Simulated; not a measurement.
Adsorption energy and surface dipole of F on the 1x1 (100) surface of monoclinic ZrO2 (cut with top plane 2 O), one in a 1x1 cell, started at the site 'over Zr at depth 1.1 Å', worked from the runs' numbers; total energies count from the potentials' own zero.

Host crystal: monoclinic ZrO2, with a band gap (PBE, scalar-relativistic without spin-orbit coupling).

The numbers are results of PBE (plane waves to 420 eV, PAW), not measurements.

Slab: 25 atoms, 9.4 Å thick at the start under the adsorbate (thin: gaps and levels are the slab's own); k 4x4x1, smearing 0.01 eV, dipole-corrected; 12 atoms held, the rest relaxed; no symmetry held; spin-polarised, ending with about 1.0 μB a cell, a value that depends on the mesh; orders that need a larger cell were not tried, no spin-orbit, no U, no dispersion correction. The slab has partly filled levels at the Fermi level and no clear gap on its mesh. At the end it is bonded to Zr. In PBE it is, or lies within 0.03 eV of, the lowest of the starts that converged.

| quantity | value |
|---|---|
| slab with the adsorbate | -43394.538 eV |
| clean slab, same cell and mesh | -42587.328 eV |
| reference, ½ F2(g) | -805.593 eV |
| area of the cell | 28.19 Å² |
| change of the step from the bottom to the top vacuum level | 1.524 eV |

Question: What is the adsorption energy against this reference?

Answer: E(slab + adsorbate) − E(slab) − E(reference) = -1.62 eV, so in this state the adsorbate is more stable than in the reference, at a coverage of 3.55 a nm².

Question: What dipole does adsorption add to the slab along the outward normal (Helmholtz relation, ε₀ = 0.005526 e/(V·Å))?

Answer: p = −ε₀·A·ΔV = -0.237 e·Å = -1.14 D; its negative end points to the vacuum, which raises the vacuum level.
